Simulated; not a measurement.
Functionals compared on the (010) surface of C49 TiSi2 in its 1x1 cell (cut with top plane 2 Si, bottom plane 2 Si), outermost plane spacing 1.99 Å in the ideal cut (one of several cuts of this face), with 2 Si a cell over the bulk's ratio, in the program (plane waves, PAW). The structure was relaxed with PBE; the other rows are single points on it. Cutoff 420 eV (500 eV for r2SCAN).

Slab: 14 atoms, Si10Ti4, 13.6 Å thick at the start; k 11x11x1, smearing 0.1 eV, dipole-corrected; all atoms relaxed; symmetry of the start imposed; no spin, no spin-orbit, no U. These notes are the PBE run's.

```
functional  work function of the top face (eV)          rough cost of the single point
----------  ----------------------------------  --------------------------------------
PBE                                       5.11                                       –
LDA                                       5.30            very roughly 70 core-seconds
PBEsol                                    5.17  about 70 core-seconds (a rough figure)
RPBE                                (withheld)  about 70 core-seconds (a rough figure)
r2SCAN                                    5.22           very roughly 2.4 core-minutes
```

Question: Fill in the missing entries.

Answer: 
- RPBE, work function of the top face (eV): 5.03

The program is a first-principles code.
